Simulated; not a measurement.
The reference is ZrO₂ (space group Pca2_1, No. 29).

```xyz
12
Lattice="5.2566 0.0000 0.0000 0.0000 5.0501 0.0000 0.0000 0.0000 5.0704" Properties=species:S:1:pos:R:3 pbc="T T T"
Zr     0.1649     1.3495     1.2539
Zr     5.0918     3.7006     3.7891
Zr     2.7932     3.7006     1.2539
Zr     2.4635     1.3495     3.7891
O      1.9302     0.3539     0.5512
O      3.3265     4.6963     3.0864
O      4.5585     4.6963     0.5512
O      0.6981     0.3539     3.0864
O      1.2199     2.7180     5.0704
O      4.0367     2.3321     2.5352
O      3.8483     2.3321     5.0704
O      1.4084     2.7180     2.5352
```

Cartesian axes are those of the cell as printed.

Calculations: plane-wave PAW DFT at the PBEsol level (unnamed code 420 eV), no SOC.

For the base:

The shortest interatomic distance is 2.035 Å.

Perturbation: uniaxial strain ε_zz = +0.80 %, all other strain components held at zero; the atoms relax in the strained cell.

Q: Estimate the effect on the energy relative to the base, largest internal atomic displacement, stress and shortest interatomic distance.

A: The energy grows by 0.8 meV/atom; the largest internal atomic displacement comes out as 0.017 Å; the stress (xx, yy, zz, yz, xz, xy; compression positive) amounts to (-0.89, -1.01, -2.93, 0.00, 0.00, 0.00) GPa; the shortest interatomic distance is nearly the same (2.035 Å against 2.037 Å).

Stability against distortions was not tested. This is not the structure that ZrO2 has at room temperature and ambient pressure.
